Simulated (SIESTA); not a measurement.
A user runs SIESTA on Sr3Sn4Ir4 (I-43m, 11 atoms in the cell) and asks whether the run is sound. The aim is a self-consistent single point with DFT, LDA PW92, numerical atomic orbitals TZP, PseudoDojo LDA standard norm-conserving potentials (rewritten from UPF to PSML).

Cell that was meant: a = 7.0502 Å, b = 7.0502 Å, c = 7.0502 Å, α = 109.47°, β = 109.47°, γ = 109.47°.

Part of the input:

```

XC.functional                LDA
XC.authors                   PW92
PAO.BasisSize                SZ
PAO.EnergyShift              0.01 Ry
MeshCutoff                   400 Ry
%block kgrid.MonkhorstPack
```

The program printed (abridged):

```
reinit: Reading from file input.fdf

reinit: System Name: Sr3(SnIr)4
reinit: System Label: Sr3(SnIr)4

   [... lines left out ...]

outcell: Cell vector modules (Ang)   :    7.050224    7.050224    7.050224
outcell: Cell angles (23,13,12) (deg):    109.4712    109.4712    109.4712
outcell: Cell volume (Ang**3)        :    269.7658
new_DM -- step:     1
Initializing Density Matrix...

Attempting to read DM from file... Failed...
DM filled with atomic data:

InitMesh: MESH = 72 x 72 x 72 = 373248
InitMesh: Mesh cutoff (required, used) =   400.000   432.367 Ry

stepf: Methfessel-Paxton step function
       Using Hermite-Gauss polynomials of order  0
        iscf     Eharris(eV)        E_KS(eV)     FreeEng(eV)     dDmax    Ef(eV) dHmax(eV)
   scf:    1   -23778.953075   -23811.518759   -23811.576534  1.904873 -0.529062 10.204947
   scf:    2   -23824.219507   -23823.356923   -23823.436510  0.414174 -1.774304  2.124512
   scf:    3   -23823.801285   -23823.628075   -23823.704832  0.113121 -1.543661  1.369381
   scf:    4   -23823.915390   -23823.792036   -23823.868293  0.200729 -1.267955  0.085643
   scf:    5   -23823.775024   -23823.788789   -23823.863958  0.010432 -1.241081  0.246684
   scf:    6   -23823.796214   -23823.794212   -23823.870143  0.005948 -1.253707  0.043590
   scf:    7   -23823.794520   -23823.794394   -23823.870297  0.001127 -1.253923  0.014466
   scf:    8   -23823.794206   -23823.794317   -23823.870316  0.001498 -1.256868  0.005748
   scf:    9   -23823.794368   -23823.794344   -23823.870320  0.000470 -1.255989  0.000071
   scf:   10   -23823.794343   -23823.794343   -23823.870320  0.000009 -1.256006  0.000018
SCF Convergence by DM+H criterion
max |DM_out - DM_in|         :     0.0000085863
max |H_out - H_in|      (eV) :     0.0000176716
SCF cycle converged after 10 iterations

Using DM_out to compute the final energy and forces

siesta: E_KS(eV) =           -23823.7943

siesta: E_KS - E_eggbox =    -23823.7943

siesta: Atomic forces (eV/Ang):
     1   -0.000000    0.000000    0.000000
     2    0.000000    0.000000   -0.000000
     3   -0.000000   -0.000000   -0.000000
     4    0.128192   -0.128193   -0.128192
     5   -0.128192   -0.128193    0.128192
     6   -0.128193    0.128193   -0.128193
     7    0.128193    0.128193    0.128193
     8    0.068238   -0.068238    0.068238
     9   -0.068238   -0.068238   -0.068238
    10   -0.068238    0.068238    0.068238
   [... lines left out ...]
siesta: FreeEng =    -23823.870320
siesta: Cell volume =        269.765834 Ang**3
siesta:         -21.16856789        -22.79741013  kBar
   [... lines left out ...]
     1     1.004453    8.995547  Sr
     2     1.004453    8.995547  Sr
     3     1.004453    8.995547  Sr
     4    -1.432111   15.432111  Sn
     5    -1.432111   15.432111  Sn
     6    -1.432111   15.432111  Sn
     7    -1.432111   15.432111  Sn
     8     0.678771   16.321229  Ir
     9     0.678771   16.321229  Ir
    10     0.678771   16.321229  Ir
    11     0.678771   16.321229  Ir
 Total    -0.000000
```

Q: Is anything amiss in this input, and did it matter?

A: The run is not sound. The fault is a minimal basis. One orbital a valence shell has little freedom to describe bonding. To fix it, use a double-zeta basis with polarisation or better. The run converged in 10 iterations without an error; against the sound input the pressure goes from -3.31 to -2.12 GPa and the largest force goes from 0.192 to 0.222 eV/Å.

An input that runs soundly differs in these lines (not the only fix; some lines may just follow from the change or write a value another way):
```diff
-PAO.BasisSize                SZ
+PAO.BasisSize                TZP
```

With that input, the run converged in 12 iterations: free energy E − TS -23855.9363 eV; Fermi level (on the code's own zero) -3.50 eV; pressure -3.31 GPa; largest force (vector length) 0.192 eV/Å (DFT, LDA PW92, numerical atomic orbitals TZP, PseudoDojo LDA standard norm-conserving potentials (rewritten from UPF to PSML)).

On the sound input: the starting cell comes from a database of computed structures (which also holds hypothetical and non-ambient phases and stackings), without a prior relaxation at this level. Its lattice was rescaled by a random factor within 2.5 % of one. Spin polarisation is off. Values carry the incompleteness of an atom-centred basis. With a pressure of about -3 GPa the cell is away from its equilibrium volume at this level.
